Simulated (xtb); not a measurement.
xtb 6.7.1, GFN2-xTB: Ca(OMe)(nacnac)(tmeda) (C[O][Ca]12([N](C)C(C)=CC(C)=[N]->1C)<-[N](C)(C)CC[N]->2(C)C), 52 atoms. The geometry is a generated start, not checked to be a minimum at this level.

```yaml
method: GFN2-xTB
"--acc": 1 (default)
"--etemp (K)": 300 (default)
detailed input (--input): "none: ANC optimiser, Lindh (1995) Hessian, microcycle=20, maxdispl=1.0, hlow=0.01 (default)"
basis_functions: 118
valence_electrons: 116
```

The structure is relaxed from this start with --opt LEVEL for the levels crude, sloppy, loose, lax, normal, tight, vtight, extreme, once each. Up to the end of the extreme run atoms move by at most 1.3 Å along an axis.

Question: What is the loosest level that ends within 20 meV of the extreme run, and how many cycles does it take?

Answer: tight: 73 cycles against 94, ending 0.20 meV above.

```json
[
 {"level": "crude", "cycles": "1", "energy above the extreme run (meV)": "37", "gradient norm (eV/Å)": "0.13"},
 {"level": "sloppy", "cycles": "1", "energy above the extreme run (meV)": "37", "gradient norm (eV/Å)": "0.13"},
 {"level": "loose", "cycles": "1", "energy above the extreme run (meV)": "37", "gradient norm (eV/Å)": "0.13"},
 {"level": "lax", "cycles": "2", "energy above the extreme run (meV)": "37", "gradient norm (eV/Å)": "0.065"},
 {"level": "normal", "cycles": "26", "energy above the extreme run (meV)": "30", "gradient norm (eV/Å)": "0.018"},
 {"level": "tight", "cycles": "73", "energy above the extreme run (meV)": "0.20", "gradient norm (eV/Å)": "0.013"},
 {"level": "vtight", "cycles": "94", "energy above the extreme run (meV)": "under 0.01", "gradient norm (eV/Å)": "0.0037"},
 {"level": "extreme", "cycles": "94", "energy above the extreme run (meV)": "—", "gradient norm (eV/Å)": "0.0037"}
]
```
